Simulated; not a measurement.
Convergence test for HgF2 (Fm-3m, 3 atoms in the cell)

```yaml
crystal:
  lattice:
    - [0.00000, 2.77000, 2.77000]
    - [2.77000, 0.00000, 2.77000]
    - [2.77000, 2.77000, 0.00000]
  atoms:
    - { symbol: Hg, position: [0.00000, 0.00000, 0.00000] }
    - { symbol: F, position: [0.25000, 0.25000, 0.25000] }
    - { symbol: F, position: [0.75000, 0.75000, 0.75000] }
```

Method: RPBE, default PAW files made with PBE (plane waves).

The starting cell comes from a database of published, mostly measured structures (it also holds non-ambient and calculated ones), without a prior relaxation at this level. Spin-orbit coupling is off. In the base run, with a pressure of about 10 GPa the cell is away from its equilibrium volume at this level. The program's pressure includes its estimate of the finite-basis (Pulay) stress.

Held fixed: basis.ecutwfc = 30.9 Ry; hamiltonian.xc = rpbe; hamiltonian.pseudopotentials = {kind: paw} (the program's default PAW files); scf.occupations.method = gaussian; scf.occupations.width = 0.0147 Ry.

The k-point grid (kpoints.mp_grid.grid) was refined from run 1 to run 14, over 1 1 1, 2 2 2, 3 3 3, 4 4 4, 5 5 5, 6 6 6, 7 7 7, 8 8 8, 10 10 10, 11 11 11, 14 14 14, 16 16 16, 20 20 20, 25 25 25. The k-points column counts the points left after symmetry. Energies are per atom, relative to the last run.

| run | ΔF (meV/atom) | pressure (GPa) | gap on the mesh (eV) | k-points | iterations |
|---|---|---|---|---|---|
| 1 | 2013.8 | 33.78 | – | 1 | 11 |
| 2 | 49.0 | 10.38 | 1.060 | 3 | 6 |
| 3 | 5.3 | 10.00 | 1.086 | 4 | 6 |
| 4 | 0.73 | 9.97 | 1.091 | 8 | 6 |
| 5 | 0.16 | 9.97 | 1.092 | 10 | 6 |
| 6 | 0.08 | 9.96 | 1.092 | 16 | 6 |
| 7 | -0.03 | 9.97 | 1.092 | 20 | 6 |
| 8 | 0.02 | 9.97 | 1.092 | 29 | 6 |
| 9 | 0.01 | 9.97 | 1.092 | 47 | 6 |
| 10 | -0.01 | 9.97 | 1.092 | 56 | 6 |
| 11 | -0.01 | 9.97 | 1.092 | 104 | 6 |
| 12 | 0.00 | 9.97 | 1.092 | 145 | 6 |
| 13 | 0.01 | 9.97 | 1.092 | 256 | 6 |
| 14 | 0.00 | 9.97 | 1.092 | 455 | 6 |

Keys are those of the program.
